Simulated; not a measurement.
Consider the following.

```
CELL_PARAMETERS angstrom
      0.00000     2.64782     2.64782
      2.64782     0.00000     2.64782
      2.64782     2.64782     0.00000
ATOMIC_POSITIONS crystal
  Si 0.00000 0.00000 0.00000
  Hf 0.50000 0.50000 0.50000
```

No spin polarisation.

A single point; the geometry was relaxed with PBEsol.

Level of theory: r2SCAN, without spin-orbit coupling. Γ-centred 15×15×15 mesh, Fermi–Dirac width 0.05 eV.

Q: Predict the band gap and pressure.

A: 
```json
{
  "band_gap": "zero",
  "pressure": "3.5 GPa"
}
```

The other levels were not relaxed again; they use the same geometry. A substituted structure can be a hypothetical phase: it was relaxed in the symmetry of its start and not tested for stability.
